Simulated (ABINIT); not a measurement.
A relaxation of cell and atoms of BeO (P6_3mc, 4 atoms in the cell) with ABINIT.

Method of the run: PBE, norm-conserving pseudopotentials (PseudoDojo nc-sr-05 PBE standard) (plane waves; ABINIT).

This input was run:

```
# BeO, PseudoDojo nc-sr-05 PBE standard
pp_dirpath "./"
pseudos "Be.upf, O.upf"
acell 2.6673372295 2.6673372295 4.3322600000 Angstrom
rprim
         1.0000000000    0.0000000738    0.0000000000
        -0.5000000639    0.8660253669    0.0000000000
         0.0000000000    0.0000000000    1.0000000000
natom 4
ntypat 2
znucl 4 8
typat 1 1 2 2
xcart
        -0.0000002146    2.9101553048    0.0013098856
         2.5202683156    1.4550778383    4.0947023359
        -0.0000002146    2.9101553048    3.0892014144
         2.5202683156    1.4550778383    7.1825938648
ecut 44 Ha
occopt 1
nband 13
kptopt 1
ngkpt 7 7 4
nshiftk 1
shiftk 0 0 0
nstep 80
tolvrs 1.0e-11
diemac 6
ionmov 3
ntime 40
tolmxf 2.0e-04
optcell 2
dilatmx 1.08
ecutsm 0.5
prtwf 0
prtden 0
```

Output (repeated stretches shortened):

```
--- !BeginCycle
solver: {iscf: 7, nstep: 80, nline: 4, wfoptalg: 0, }
tolerances: {tolvrs: 1.00E-11, }
...

     iter   Etot(hartree)      deltaE(h)  residm     vres2
 ETOT  1  -61.035904596196    -6.104E+01 1.230E-01 4.996E+02
 ETOT  2  -61.100281813506    -6.438E-02 4.646E-03 5.437E+02
 ETOT  3  -61.227758336410    -1.275E-01 5.250E-03 7.155E-01
 ETOT  4  -61.227997741576    -2.394E-04 2.729E-03 5.432E-03
 ETOT  5  -61.227998112275    -3.707E-07 1.132E-03 2.421E-04
 ETOT  6  -61.227998136001    -2.373E-08 5.972E-04 7.972E-06
 ETOT  7  -61.227998136900    -8.991E-10 2.606E-04 1.112E-07
 ETOT  8  -61.227998136911    -1.030E-11 4.861E-04 1.612E-09
 ETOT  9  -61.227998136911    -1.350E-13 3.415E-04 8.544E-12
 At SCF step    9       vres2   =  8.54E-12 < tolvrs=  1.00E-11 =>converged.

 Cartesian components of stress tensor (hartree/bohr^3)
  sigma(1 1)= -3.75038816E-04  sigma(3 2)=  0.00000000E+00
  sigma(2 2)= -3.75038816E-04  sigma(3 1)=  0.00000000E+00
  sigma(3 3)= -3.79726762E-04  sigma(2 1)= -1.62176765E-13

---OUTPUT-----------------------------------------------------------------------

 Cartesian coordinates (xcart) [bohr]
 -2.20132952755137E-07  2.91015530793702E+00  1.30986767242235E-03
  2.52026832113295E+00  1.45507783516298E+00  4.09470233590000E+00
 -2.20132952755137E-07  2.91015530793702E+00  3.08920139652242E+00
  2.52026832113295E+00  1.45507783516298E+00  7.18259386475000E+00
 Reduced coordinates (xred)
  3.33333331160907E-01  6.66666664466856E-01  1.59997811422847E-04
   [... lines left out ...]
 At Broyd/MD step   5, gradients are converged :
 Fermi (or HOMO) energy (hartree) =   0.12624   Average Vxc (hartree)=  -0.42321
total_energy        : -6.12296083583522E+01
   [... lines left out ...]
     3        0.000000000000      0.000000000000      0.000192923408
     4        0.000000000000      0.000000000000      0.000192923408

-Cartesian components of stress tensor (GPa)         [Pressure=  4.3252E-02 GPa]
- sigma(1 1)= -5.61794411E-02  sigma(3 2)=  0.00000000E+00
- sigma(2 2)= -5.61794521E-02  sigma(3 1)=  0.00000000E+00
- sigma(3 3)= -1.73966387E-02  sigma(2 1)= -4.48172345E-09

 Calculation completed.
```

The run converged. 

Summary of the result:
```
Quantity                                                                                              Value
------------------------------------------------  ---------------------------------------------------------
Free energy E − TS                                                                              -1666.14 eV
Top of the valence band (on the code's own zero)                                                    3.44 eV
Gap on the k-point mesh                                                                             7.53 eV
Pressure                                                                                           0.04 GPa
Largest force (vector length)                                                                    0.007 eV/Å
Final cell                                        a = b = 2.710 Å, c = 4.402 Å, α = β = 90.00°, γ = 120.00°
Final volume per atom                                                                               7.00 Å³
Relaxation steps                                                                                          5
```

The starting cell comes from a database of computed structures (which also holds hypothetical and non-ambient phases and stackings), without a prior relaxation at this level. Its lattice was rescaled by a random factor within 2.5 % of one. The relaxation keeps the symmetry of its start, so its end need not be a minimum.

Cost on one core of a shared machine: roughly 2 min.
